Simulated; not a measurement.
# BaZrO3, response to strain

Take BaZrO₃ in the cubic perovskite structure (space group Pm-3m, No. 221; a = 4.2272 Å) as the base. Axes: x, y, z lie along the cube axes.

Strains are applied to the cell and any free atomic positions relax; under biaxial strain the out-of-plane vector relaxes too.

All numbers come from an electronic-structure code, PBE, PAW, cutoff 420 eV, no spin-orbit coupling.

Notes on the quantities. energy relative to the base: free energy F.

| variant | band gap | energy relative to the base | smallest direct gap | out-of-plane strain |
|---|---|---|---|---|
| base | 3.18 eV | 0 meV/atom | 3.40 eV | – |
| biaxial strain −2.50 %, plane normal [111], relaxed out of plane | 3.07 eV | +18 meV/atom | 3.24 eV | +1.94 % |
| biaxial strain −2.00 %, plane normal [111], relaxed out of plane | ___ | ___ | ___ | ___ |
| biaxial strain −1.50 %, plane normal [111], relaxed out of plane | 3.13 eV | +6.2 meV/atom | 3.32 eV | +1.13 % |
| biaxial strain −1.00 %, plane normal [111], relaxed out of plane | 3.15 eV | +2.7 meV/atom | 3.35 eV | +0.74 % |
| biaxial strain −0.50 %, plane normal [111], relaxed out of plane | 3.17 eV | +0.7 meV/atom | 3.38 eV | +0.37 % |

### Question
Complete the table.

### Answer

- biaxial strain −2.00 %, plane normal [111], relaxed out of plane, band gap: 3.11 eV
- biaxial strain −2.00 %, plane normal [111], relaxed out of plane, energy relative to the base: +11 meV/atom
- biaxial strain −2.00 %, plane normal [111], relaxed out of plane, smallest direct gap: 3.28 eV
- biaxial strain −2.00 %, plane normal [111], relaxed out of plane, out-of-plane strain: +1.53 %

Whether these cells are dynamically stable was not tested.
